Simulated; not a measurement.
This input is the reference run, Yb in the fcc (Cu type) structure (space group Fm-3m, No. 225), computed with Kohn–Sham DFT with the PBEsol functional, run with PAW and 420 eV plane waves, scalar-relativistic without spin-orbit coupling:

Input:
```yaml
crystal:
  lattice:
    - [0, 2.5345884111, 2.5345884111]
    - [2.5345884111, 0, 2.5345884111]
    - [2.5345884111, 2.5345884111, 0]
  atoms:
    - { symbol: Yb, position: [0, 0, 0] }
basis: { ecutwfc: 420, ecutrho_ratio: 4, xc_grid: 2, fft_grid_basis: typed }
kpoints: { mp_grid: { grid: [16, 16, 16] } }
hamiltonian:
  xc: pbesol
  dispersion: none
  pseudopotentials: { kind: paw }
scf: { occupations: { method: fermi_dirac, width: 0.05 }, convergence: { dr2_threshold: 0.0000000001 } }
output: { forces: true, stress: true }
```

Question: Write the input for this change: uniaxial stress, 5 GPa tension along z; all other stress components relax to zero.

Answer: 
Input:
```yaml
crystal:
  lattice:
    - [0, 2.5345884111, 2.5345884111]
    - [2.5345884111, 0, 2.5345884111]
    - [2.5345884111, 2.5345884111, 0]
  atoms:
    - { symbol: Yb, position: [0, 0, 0] }
basis: { ecutwfc: 420, ecutrho_ratio: 4, xc_grid: 2, fft_grid_basis: typed }
kpoints: { mp_grid: { grid: [16, 16, 16] } }
hamiltonian:
  xc: pbesol
  dispersion: none
  pseudopotentials: { kind: paw }
scf: { occupations: { method: fermi_dirac, width: 0.05 } }
relax: { f_tol: 0.005, max_steps: 50, cell: { stress_tol: 0.01, sigma_target: [0, 0, -5, 0, 0, 0] } }
output: { forces: true, stress: true }
checkpoint: { write: state.ck, write_every: 1000 }
```
This is the input that was run.

The state of the 4f shell was not checked for lower solutions. Load acts through the strain it causes; cell and atoms are relaxed under it. sigma_target is in GPa, compression positive, in the order xx, yy, zz, yz, xz, xy. Stability under load was not tested beyond the relaxation. Seeded moments were not kept for the base. The final runs are not spin-polarised. Under uniaxial stress, 5 GPa tension along z the fcc cell stretched strongly, from 5.07 to 6.09 Å along z, and became body-centred tetragonal (I4/mmm).
